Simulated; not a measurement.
The parent structure is TiO2 in the rutile structure (space group P4_2/mnm, No. 136; a = 4.591 Å, c = 2.939 Å).

Now apply this change: cell and atoms relaxed at a pressure of 1.5 GPa.

Levels (PAW): PBEsol (420 eV, no spin-orbit coupling); r2SCAN (500 eV, scalar-relativistic without spin-orbit coupling); HSE06 (420 eV, no SOC).

One geometry, relaxed with PBEsol, under each level:

| level | band gap | lowest conduction level above the VBM at special points | pressure |
|---|---|---|---|
| PBEsol | 1.87 eV | Γ 1.87 eV; M 1.91 eV; R 1.91 eV; X 2.56 eV | 1.50 GPa |
| r2SCAN | ? | ? | ? |
| HSE06 | 3.41 eV | Γ 3.41 eV; M 3.43 eV; R 3.46 eV | – |

Give the withheld r2SCAN results.


- r2SCAN, band gap: 2.25 eV
- r2SCAN, lowest conduction level above the VBM at special points: Γ 2.25 eV; M 2.28 eV; R 2.30 eV; X 2.94 eV
- r2SCAN, pressure: 3.59 GPa

Single points use the geometry relaxed with PBEsol. Their cutoffs differ, which shifts pressures a little. Load acts through the strain it causes; cell and atoms are relaxed under it. No phonon test of stability was made. The final runs are not spin-polarised.
